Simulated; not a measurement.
A geometry from early in the relaxation of the (100) surface of rock-salt TiC, Zr on half the Ti sites of the top plane, c(2x2) (bottom of the slab: a bare face, its two planes held).

Host crystal: rock-salt TiC, a metal or without a clear band gap (PBE).

```
CELL_PARAMETERS angstrom
      3.06391     3.06391     0.00000
     -3.06391     3.06391     0.00000
      0.00000     0.00000    27.00000
ATOMIC_POSITIONS crystal
  C  0.00000 0.00000 0.29856
  C  0.50000 0.50000 0.29856
  Ti 0.50000 0.00000 0.29856
  Ti 0.00000 0.50000 0.29856
  C  0.50000 0.00000 0.37880
  C  0.00000 0.50000 0.37880
  Ti 0.00000 0.00000 0.37880
  Ti 0.50000 0.50000 0.37880
  C  0.00000 0.00000 0.45890
  C  0.50000 0.50000 0.45849
  Ti 0.50000 0.00000 0.45912
  Ti 0.00000 0.50000 0.45912
  C  0.50000 0.00000 0.53942
  C  0.00000 0.50000 0.53942
  Ti 0.00000 0.00000 0.53951
  Ti 0.50000 0.50000 0.53845
  C  0.00000 0.00000 0.62043
  C  0.50000 0.50000 0.61810
  Ti 0.50000 0.00000 0.61925
  Ti 0.00000 0.50000 0.61925
  C  0.50000 0.00000 0.70259
  C  0.00000 0.50000 0.70259
  Zr 0.00000 0.00000 0.70378
  Ti 0.50000 0.50000 0.69530
```

Model: 24-atom slab, 10.9 Å thick at the start, 9x9x1 mesh, Fermi-Dirac 0.1 eV, dipole correction, one frame; symmetry of the start imposed; no spin, no spin-orbit, no U.

### Question
Which of the free atoms feel forces over three tenths of the largest in PBE, and what are they? Held atoms (counted from 1): 1, 2, 3, 4, 5, 6, 7, 8.

### Answer


| atom | Fx (eV/Å) | Fy | Fz |
|---|---|---|---|
| C18 | 0.00 | 0.00 | 0.78 |
| Ti19 | 0.00 | 0.00 | -0.41 |
| Ti20 | 0.00 | 0.00 | -0.41 |
| C17 | 0.00 | 0.00 | -0.28 |
